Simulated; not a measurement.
Base system: a 12-atom supercell of Al in the fcc (Cu type) structure (space group Fm-3m, No. 225; a = 3.992 Å) at its relaxed geometry.

Computed with r2SCAN, no spin-orbit coupling.

Base values:

| Property | Value |
|---|---|
| Mean distance from the defect site to its nearest host atoms | 2.82 Å |
| Pressure | -0.2 GPa |

Perturbation: one Al atom is replaced by Cr, atoms relaxed at fixed cell, starting from a slightly rattled geometry.

Question: Estimate the effect on the mean distance from the defect site to its nearest host atoms, pressure and largest displacement of a host atom from its site in the perfect cell.

Answer: The mean distance from the defect site to its nearest host atoms decreases only slightly, as six of the twelve neighbours move in to 2.80 Å while the six others stay at 2.82 Å, held by the symmetry of the small cell; the pressure decreases by 1.5 GPa to -1.7 GPa; the largest displacement of a host atom from its site in the perfect cell amounts to 0.03 Å.

Other magnetic orders, which the real material may have, were not ruled out. The cell is small, so the values are those of an ordered compound at a high defect concentration; dilute-limit values will differ. The defect cell is spin-polarised and ends with 3.0 μB.
